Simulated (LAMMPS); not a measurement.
Pressure dependence of liquid Si at 2190 K, started from the melt.

Computed with MD with a machine-learned potential, pair style snap, file Si_Zuo_JPCA2020.quadratic.snap, run in LAMMPS.

```
P (GPa)   state                volume       coordination number  self-diffusion coefficient of Si (not corrected for cell size)
-------  ------  --------------------  ------------------------  --------------------------------------------------------------
0        liquid  19.65 ± 0.06 Å³/atom  6.83 (counted to 3.26 Å)                                       (3.5 ± 0.3) × 10^-4 cm²/s
2        liquid  18.32 ± 0.04 Å³/atom  6.82 (counted to 3.18 Å)                                       (3.5 ± 0.1) × 10^-4 cm²/s
5        liquid  17.09 ± 0.03 Å³/atom  7.75 (counted to 3.22 Å)                                     (2.60 ± 0.06) × 10^-4 cm²/s
```

Coordination numbers are counted to the first minimum of g(r), which is shallow here and shifts from row to row, so part of their trend comes from the cutoff.

Caution: a run this short can hold a crystal over, or a liquid under, the potential's own melting point, which these runs don't give.

Estimate the isothermal bulk modulus at zero pressure. A parabola P(ln V) through the three points gives −dP/d ln V = 21 GPa at zero pressure. This slope at the end of the range is rough: the volume fluctuations of the run at 0 GPa give 38 ± 3 GPa instead, so these short runs don't settle the bulk modulus.

States go by the mean squared displacement: a species diffuses where it passes 1.5 Å², still rises and gives D over 1e-6 cm²/s; a crystal has left its structure where atoms lie 0.35 Å off their sites on average or a cubic box changes its shape by 3 %, or the axial ratios of another lie 8 % off the starting cell's, which the potential's own relaxation can also do.

Errors of D are the spread over four groups of atoms in one short run; a floor of about 5 %, a picked value, is safer.

Errors shown are sampling errors alone.
